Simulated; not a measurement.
Neutral impurities on the W site of bcc W: relaxed bond lengths against the impurity's covalent radius (Cordero's table; for Mn its low-spin value, though Mn here carries a moment of about 2.5 μB). All values below come from PBE, PAW (plane waves to 420 eV). Details: 54-site cell; 4×4×4 shifted k-points; no spin–orbit coupling; no Hubbard U; not converged in cell size; the relaxation kept the symmetry of the starting site.

```csv
impurity,x: covalent radius (Å),y: mean distance to the nearest shell of neighbours (Å)
Ge,1.20,2.78
Zn,1.22,2.78
Cr,1.39,2.73
Mn,1.39,2.74
Mg,1.41,2.80
Mo,1.54,2.76
In,1.42,?
```

**Question.** Fit a straight line to the 6 complete rows and predict the last.

**Answer.** Means: x = 1.358, y = 2.765; Sxx = 0.0819, Sxy = -0.0054. Slope -0.0054 / 0.0819 = -0.07, intercept 2.765 − -0.07 × 1.358 = 2.86 Å; the rows scatter by 0.03 Å about the line, and R² = 0.10, so these rows show no real trend with the covalent radius, and the slope's sign means nothing. Prediction: 2.86 + -0.07 × 1.42 = 2.76 Å. The calculation gave 2.82 Å, 0.06 Å above the line, about twice its scatter.
